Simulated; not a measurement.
Subject: the strain energy of Li, cell A over cell B. The value is E(A) − E(B), in meV per atom.

A: Li (bcc, Im-3m), 1 atom in the cell, strained: lattice held at the given values, k-point mesh 15×15×15 on the run's own vectors.
```yaml
crystal:
  lattice:
    - [3.77804, 0.00000, 0.00000]
    - [-1.25935, 3.56197, 0.00000]
    - [-1.25935, -1.78098, 3.08475]
  atoms:
    - { symbol: Li, position: [0.00000, 0.00000, 0.00000] }
```

B: Li (bcc, Im-3m), 1 atom in the cell, strained: lattice held at the given values, k-point mesh 19×19×19 on the run's own vectors.
```yaml
crystal:
  lattice:
    - [3.02243, 0.00000, 0.00000]
    - [-1.00748, 2.84957, 0.00000]
    - [-1.00748, -1.42479, 2.46780]
  atoms:
    - { symbol: Li, position: [0.00000, 0.00000, 0.00000] }
```

All numbers come from an electronic-structure code, plane waves with PAW, its PAW set soft_1, cutoff 420 eV, 500 eV for r2SCAN. The structures are at rest with PBE+D3(BJ), within the held lattices; other levels are single points on them. Neutral cells; Fermi-Dirac smearing of at most 0.10 eV in the solids, energies taken to zero width. The lattices are those relaxed with PBE+D3(BJ) or held as stated, so at other levels the solids can be strained, which adds to the spread. A dispersion term (D3(BJ), or D4 for r2SCAN) was computed beside these levels and is taken off wherever the name lacks it. Space groups of crystals are read within 0.01 Å. Nuclei at rest; no vibrational terms. No phonons were computed, so the higher form may be unstable once its symmetry is let go.

Task: What is the computed value (r2SCAN)?

Result: 297 meV/atom for A less B, so Li (bcc, Im-3m) (B) lies lower.

Task: List the value at the remaining levels and say how far they part.

Result: 
```json
[
 {"Method": "PBE", "value (meV/atom)": "330", "less r2SCAN": "33"}
]
```

The levels shown span 33 meV/atom, from r2SCAN (297) to PBE (330).
